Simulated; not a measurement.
## A computed series for Sn: element substitutions

The reference is Sn (space group I4_1/amd, No. 141).

```
Sn
1.0
   -2.97350     2.97350     1.60615
    2.97350    -2.97350     1.60615
    2.97350     2.97350    -1.60615
Sn
2
Direct
  0.75000   0.25000   0.50000
  0.00000   0.00000   0.00000
```

Each row replaces one element on all its sites; cell and atoms are relaxed.

All numbers come from PBE (plane waves to 420 eV, PAW, no spin-orbit coupling).

```tsv
variant	lattice parameter a	c/a ratio
base	594.7 pm	0.540
Sn → Ti	498.6 pm	0.563
Sn → Ir	485.4 pm	0.567
Sn → Ru	472.0 pm	0.590
Sn → Zn	521.6 pm	0.488
```

Relaxations started from symmetric cells, and stability against distortions was not tested. As relaxed here, Ti, Ir, Ru and Zn are hypothetical phases, not in the database extracts checked. The final runs are not spin-polarised.

The program is a code for electronic structure.
